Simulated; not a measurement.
**How far PBE and r2SCAN part for hypothetical zinc blende PbTe, strain tensor (xx, yy, zz, yz, xz, xy) = (+0.97, −1.94, +0.87, −0.25, +0.34, −0.08) %**

Start from PbTe in the zinc blende structure (space group F-43m, No. 216; a = 7.335 Å; a hypothetical phase, not in the database extracts checked). Axes: x, y, z lie along the cube axes.

(Cell as relaxed with PBE.)

Levels (PAW): PBE (420 eV, no spin-orbit coupling); r2SCAN (500 eV, no SOC).

Each level relaxes its own structure.

```
base                      PBE    r2SCAN
-------------------  --------  --------
volume per atom      49.34 Å³  48.32 Å³
lattice parameter a   7.335 Å   7.284 Å
band gap              0.63 eV   0.75 eV
```

One thing is altered: strain tensor (xx, yy, zz, yz, xz, xy) = (+0.97, −1.94, +0.87, −0.25, +0.34, −0.08) %, atoms relaxed at fixed cell.

```tsv
quantity	PBE	r2SCAN
band gap	0.53 eV	0.64 eV
stress (xx, yy, zz, yz, xz, xy; compression positive)	(-0.02, 0.07, -0.01, -0.02, 0.04, -0.01) GPa	(0.00, 0.05, 0.00, -0.03, 0.05, -0.01) GPa
shortest interatomic distance	3.173 Å	3.152 Å
```

PBE's band gap lies 0.102 eV below r2SCAN's; PBE's shortest interatomic distance lies 0.021 Å above r2SCAN's (0.7 %). Neither level is exact; r2SCAN is the comparison here, not a measurement.

Spin-orbit coupling, missing from the scalar runs, can matter with Pb and Te. At both levels the shear stresses have the same sign as the shear strains; with compression positive, this means that they drive the shear further. The cubic cell is thus held by symmetry and unstable to shear. No phonons were computed.
